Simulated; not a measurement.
Amorphous Ge$_{22}$O$_{40}$, 62 atoms at 3.60 g/cm³, one PBE-relaxed geometry, zone centre. Methods: PBE, scalar-relativistic without spin-orbit coupling; r2SCAN, scalar-relativistic without spin-orbit coupling. Plane waves to 420 eV (r2SCAN 500 eV). The usual formal charges leave 8 electrons over, so the level spacing at the Fermi energy parts defect or band states and needn't be the band gap. At PBE the levels at the filled edge of the gap are localised (band-tail or defect states). The higher rungs were started with moments on some atoms, which died out.

Preparation: random packing, a CHGNet melt and quench, and a DFT relaxation. O atoms were pushed apart under 1.9 Å during the dynamics, to hinder bonds among them. The hot cell started wider than the set density and was brought back towards it in steps. It is the lowest in DFT energy of 2 quenches. It is a model cell: composition and starting density were chosen by hand, and all elements were melted together. No dispersion term was used. A short ab initio anneal came between quench and relaxation. Its density started from a set value of 3.78 and ended at 3.60 g/cm³. The simulated quench (nominally 420 K/ps over its main leg) is rapid and tends to freeze in more defects than a deposited or slowly cooled glass has. A cell of this size samples the disorder only roughly. Volume and shape were free in the relaxation.

The relaxation ran on the zone centre alone. At PBE the level spacing at the Fermi energy is 1.85 eV on a 2×2×2 Γ-centred mesh, and the spacing at the zone centre alone 1.88 eV.

What zone-centre spacing does r2SCAN give, roughly?

2.34 eV (+0.46 eV against PBE).

The highest filled and the lowest empty state spread over these numbers of atoms (participation numbers): PBE: 6.2 and 49.2; r2SCAN: 5.8 and 48.7.
